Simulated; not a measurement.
## One system, several functionals: SiC (wurtzite, 2H), pyramidal I {10-11} plane, cut in the gap of 0.50 Å between C and Si layers, slip along 1/3<11-20>

Plane waves (420 eV; r2SCAN 500 eV), PAW. Every level runs on PBE's geometry and lattice, references too; where a level's own lattice differs, its energies carry a bias. One fault in a tilted cell, atoms relaxed along the normal alone, height held. The relaxation kept the symmetry of its start, so a lower minimum of less symmetry isn't excluded. Γ-centred 9×5×2 mesh, Fermi-Dirac smearing of 0.05 eV. Spin-orbit coupling is left out.

| level | highest fault energy of the shifts 1/6, 1/3, 1/2 and 2/3 (J/m²) | pressure of the bulk reference at PBE's lattice (GPa) | cost of a single point against PBEsol's (rough) |
|---|---|---|---|
| LDA | 7.99 | -7.5 | 1.0 |
| PBEsol | 7.97 | -3.4 | 1 |
| PBE | 8.06 | 0.0 | like PBEsol |
| r2SCAN | 8.62 | -3.5 | 2 |
